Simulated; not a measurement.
Where the default PAW files enter, the runs use the earlier of the program's two default sets.

## Evanescent states of SnS₂ (P-3m1, CdI2 type, 3 atoms a cell, 22.6 Å³ an atom) along the normal of (100)

The numbers are results of r2SCAN (plane waves, PAW), not measurements.

The gap is the functional's own. No spin-orbit coupling. Mid-gap values are those at the computed energy nearest the middle.

Energies count from the valence-band top; κ is the least over a 8×6 mesh across the current.

| E (eV) | κ (1/Å) | where |
|---|---|---|
| 0.04 | 0.131 | off Γ |
| 0.14 | 0.159 | off Γ |
| 0.23 | 0.173 | off Γ |
| 0.32 | 0.182 | off Γ |
| 0.41 | 0.188 | off Γ |
| 0.49 | 0.193 | off Γ |
| 0.58 | 0.198 | off Γ |
| 0.68 | 0.201 | off Γ |
| 0.77 | 0.190 | Γ |
| 0.85 | 0.185 | Γ |
| 0.94 | 0.182 | Γ |
| 1.03 | 0.178 | Γ |
| 1.12 | 0.174 | Γ |
| 1.22 | 0.160 | off Γ |
| 1.30 | 0.141 | off Γ |
| 1.40 | 0.119 | off Γ |
| 1.49 | 0.088 | off Γ |

Q: How thick must the barrier be to attenuate the transmission by 10^6 when the electrodes' Fermi level lies at 1.40 eV, and what attenuation does that film give at 0.68 eV?

A: d = 6 ln 10 / (2 × 0.119) = 58.0 Å. At 0.68 eV it gives 6 × 0.201/0.119 = 10.1 decades.
